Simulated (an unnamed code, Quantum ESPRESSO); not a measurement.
## Code comparison for KCdF₃ (Pm-3m, 5 atoms in the cell)

Zone-centre phonon calculation. Both codes find a threefold imaginary mode near 68i cm⁻¹, so the cubic structure in this cell is a saddle point, not a minimum.

```xyz
5
Lattice="4.3821 0.0000 0.0000 0.0000 4.3821 0.0000 0.0000 0.0000 4.3821" Properties=species:S:1:pos:R:3 pbc="T T T"
K      0.0000     0.0000     0.0000
Cd     2.1910     2.1910     2.1910
F      0.0000     2.1910     2.1910
F      2.1910     0.0000     2.1910
F      2.1910     2.1910     0.0000
```

Shared settings, as the unnamed code writes them: kpoints.mp_grid.grid = 6 6 6; scf.occupations.method = fermi_dirac; scf.occupations.width = 0.0037 Ry. Potentials and cutoffs stand in the table.

```
code                                                            model  highest zone-centre frequency, without LO-TO term (cm⁻¹)   cutoff
----------------  ---------------------------------------------------  --------------------------------------------------------  -------
Quantum ESPRESSO  LDA (PZ), GBRV 1.5 ultrasoft (LDA) pseudopotentials                                                       423    40 Ry
unnamed                           LDA (PW92), PAW files made with PBE                                                       412  30.9 Ry
```

The spread over the programs that give each value: highest zone-centre frequency, without LO-TO term within 11.0 cm⁻¹.

The same LDA comes in different parametrisations, which differ slightly.

The starting cell comes from a database of computed structures (which also holds hypothetical and non-ambient phases and stackings), without a prior relaxation at this level.

Keys are those of the unnamed code.
